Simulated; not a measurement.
Pressure series in NaF

Take NaF in the rock salt structure (space group Fm-3m, No. 225) as the base.

```xyz
2
Lattice="0.0000 2.2973 2.2973 2.2973 0.0000 2.2973 2.2973 2.2973 0.0000" Properties=species:S:1:pos:R:3 pbc="T T T"
F      0.0000     0.0000     0.0000
Na     2.2973     2.2973     2.2973
```

Cell and atoms are relaxed at each pressure.

The values are results of DFT with r2SCAN, PAW potentials and a 500 eV plane-wave cutoff, without spin-orbit coupling, not measurements.

Notes on the quantities. enthalpy: H = E + PV relative to the base's energy.

```csv
variant,density,enthalpy,band gap
base,2.88 g/cm³,–,7.28 eV
pressure −2 GPa,?,-0.15 eV/atom,7.05 eV
pressure −1 GPa,2.82 g/cm³,-0.08 eV/atom,7.17 eV
pressure 0.9 GPa,?,+0.07 eV/atom,7.38 eV
pressure 2.1 GPa,2.98 g/cm³,+0.16 eV/atom,7.49 eV
pressure 4.5 GPa,3.09 g/cm³,+0.33 eV/atom,7.71 eV
pressure 9 GPa,3.26 g/cm³,+0.64 eV/atom,8.06 eV
pressure 15 GPa,3.45 g/cm³,+1.03 eV/atom,8.46 eV
pressure 22.5 GPa,3.65 g/cm³,+1.49 eV/atom,?
pressure 30 GPa,3.82 g/cm³,+1.92 eV/atom,?
```

### Question
Fill in the withheld entries from the trend.

### Answer

- pressure −2 GPa, density: 2.76 g/cm³
- pressure 0.9 GPa, density: 2.92 g/cm³
- pressure 22.5 GPa, band gap: 8.89 eV
- pressure 30 GPa, band gap: 9.26 eV

Load acts through the strain it causes; cell and atoms are relaxed under it. Whether these cells are dynamically stable was not tested. Competing high-pressure phases were not computed.
